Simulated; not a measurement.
**Worked sum: surface energy of the TaAs(001) slab, the mean of its two faces**

We look at the surface energy of the TaAs(001) slab, the mean of its two faces. Reaction: 4 TaAs (I4₁md) → cell A.

A: a slab of TaAs (I4₁md) cut along (001), 8 atoms, square cell of 3.46 Å (12.0 Å²), symmetry Pm (very nearly Pmm2), 9.7 Å thick under 16 Å of vacuum, in-plane vectors held at the crystal's; planes from bottom to top: (Ta | As) × 4, its two faces unlike (dipole correction applied); all atoms within 0.5 Å of the crystal's sites, so no reconstruction; spin state with PBE: net moment 1.1 μB a cell.

The program with PAW potentials; structures come from PBE relaxations, nuclei static, no net charge. The program runs with its default PAW set. Other levels take these structures. The lattices are those relaxed with PBE, so at other levels the solids can be strained, which adds to the spread. A dispersion term (D3(BJ), or D4 for r2SCAN) was computed beside these levels and is taken off wherever the name lacks it. Spin-orbit coupling is left out. No search over spin orders was made beyond those shown. The state moves with the level: A has a net moment of 1.5 μB with r2SCAN and 1.1 μB with PBE.

Total energies of the cells in eV, at zero smearing width. They compare only within one column; the weights balance every element.

| cell | atoms | weight | r2SCAN | PBEsol |
|---|---|---|---|---|
| A: TaAs(001) slab | 8 | +1 | -59237.36085 | -58479.35926 |
| TaAs (I4₁md) | 4 | −2 | -29620.32612 | -29241.45032 |

r2SCAN: (-59237.36085) − 2 × (-29620.32612) = 3.2914 eV; dividing by 2 × 11.986 Å² and converting at 16.022 J/m² per eV/Å² gives 2.20 J/m².

PBEsol: (-58479.35926) − 2 × (-29241.45032) = 3.5414 eV; dividing by 2 × 11.986 Å² and converting at 16.022 J/m² per eV/Å² gives 2.37 J/m².
